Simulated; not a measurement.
Starting structure for a constructed model of the (111) surface of fcc Pd, a pseudomorphic layer of Co in the host's stacking (bottom of the slab: a bare face, its two planes held).

```yaml
crystal:
  lattice:
    - [2.78861, 0.00000, 0.00000]
    - [-1.39431, 2.41501, 0.00000]
    - [0.00000, 0.00000, 30.00000]
  atoms:
    - { symbol: Pd, position: [0.33333, 0.66667, 0.27269] }
    - { symbol: Pd, position: [0.66667, 0.33333, 0.34859] }
    - { symbol: Pd, position: [0.00000, 0.00000, 0.42448] }
    - { symbol: Pd, position: [0.33333, 0.66667, 0.50038] }
    - { symbol: Pd, position: [0.66667, 0.33333, 0.57628] }
    - { symbol: Pd, position: [0.00000, 0.00000, 0.65217] }
    - { symbol: Co, position: [0.33333, 0.66667, 0.72731] }
```

These are PBE (plane waves to 420 eV, PAW) values and carry that method's errors.

Slab: 7 atoms, 13.6 Å thick at the start; k 15x15x1, smearing 0.1 eV, dipole-corrected; 2 atoms held, the rest relaxed; symmetry of the start imposed; spin-polarised, no spin-orbit, no U. Held atoms (counted from 1): 1, 2.

Problem. Which atoms move most when this structure relaxes, how far, and what energy is gained?

Solution. the energy falls by 0.16 eV. The run ends with a moment of 2.6 μB a cell. In PBE it is, or lies within 0.01 eV a 1x1 cell of, the lowest of the 2 structures of its composition computed so far; larger cells were not tried. Moves over a fifth of the largest (Å, atoms counted from 1):

| atom | Δx | Δy | Δz |
|---|---|---|---|
| Co7 | 0.00 | 0.00 | -0.22 |
| Pd6 | 0.00 | 0.00 | 0.05 |

Path of the relaxation:

| step | E − E_final (eV) | largest force component (eV/Å) |
|---|---|---|
| 1 | 0.159 | 1.102 |
| 2 | 0.003 | 0.216 |
| 3 | 0.000 | 0.027 |
| 4 | 0.000 | 0.002 |
